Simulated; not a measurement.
Response to strain in SiS2

Start from SiS2 (space group Ibam, No. 72; a = 6.366 Å, b = 11.113 Å, c = 5.593 Å; made of chains). Axes: x, y, z lie along a, b, c of the conventional cell.

Strains are applied to the cell and any free atomic positions relax; under biaxial strain the out-of-plane vector relaxes too.

Computed with PBE/PAW, no spin-orbit coupling.

```csv
case,smallest direct gap,band gap,largest internal atomic displacement,electron mass
base,3.42 eV,3.10 eV,–,"1.3 mₑ along a, 1.4 mₑ along b, 0.80 mₑ along c (off the special points)"
"biaxial strain −3.36 %, plane normal [001], relaxed out of plane",3.34 eV,3.03 eV,–,–
"biaxial strain −0.26 %, plane normal [001], relaxed out of plane",3.42 eV,3.09 eV,–,–
isotropic strain −5.00 %,3.22 eV,2.89 eV,0.116 Å,"0.89 mₑ along a, 1.0 mₑ along b, 0.67 mₑ along c (off the special points)"
isotropic strain −1.15 %,3.38 eV,3.05 eV,0.026 Å,"1.2 mₑ along a, 1.4 mₑ along b, 0.71 mₑ along c (off the special points)"
isotropic strain −0.92 %,3.39 eV,3.06 eV,0.021 Å,"1.3 mₑ along a, 1.4 mₑ along b, 0.72 mₑ along c (off the special points)"
uniaxial strain ε_xx = +1.06 %,3.43 eV,3.11 eV,0.011 Å,"1.3 mₑ along x, 1.5 mₑ along y, 0.80 mₑ along z (off the special points)"
uniaxial strain ε_xx = +4.05 %,3.44 eV,3.14 eV,0.046 Å,"1.4 mₑ along x, 1.5 mₑ along y, 0.82 mₑ along z (off the special points)"
uniaxial strain ε_yy = −2.60 %,3.38 eV,3.08 eV,0.028 Å,"1.2 mₑ along x, 1.4 mₑ along y, 0.81 mₑ along z (off the special points)"
```

A biaxial case was relaxed in a doubled cell and then solved in the primitive one. Effective masses come from finite differences of ±0.01 Å⁻¹. Whether these cells are dynamically stable was not tested. No dispersion term is included, though the crystal is made of layers, chains or molecules, so its spacings can come out too wide.
